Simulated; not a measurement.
Start from InAs in the zinc blende structure (space group F-43m, No. 216; a = 6.186 Å). Axes: x, y, z lie along the cube axes.

Computed with DFT with PBE, PAW potentials and a 420 eV plane-wave cutoff, without spin-orbit coupling.

Strains are applied to the cell and any free atomic positions relax.

One change was made to it. Results:

```csv
quantity,base,after
pressure,0.0 GPa,-2.7 GPa
band gap,zero,zero
energy relative to the base (free energy F),0 meV/atom,+18 meV/atom
```

### Question
Which of these changes matches the shifts?
(A) isotropic strain +5.24 %
(B) isotropic strain +2.20 %
(C) uniaxial strain ε_yy = +1.54 %
(D) isotropic strain +3.93 %

### Answer
B, isotropic strain +2.20 %. For comparison, the energy relative to the base in the other runs: isotropic strain +3.93 % gives +54 meV/atom; uniaxial strain ε_yy = +1.54 % gives +1.5 meV/atom; isotropic strain +5.24 % gives +91 meV/atom.

A case with no gap was solved on a k-mesh chosen for an insulator, which is coarse for it. Whether these cells are dynamically stable was not tested. The final runs are not spin-polarised. The zero or small gap of InAs can change with the level of theory.
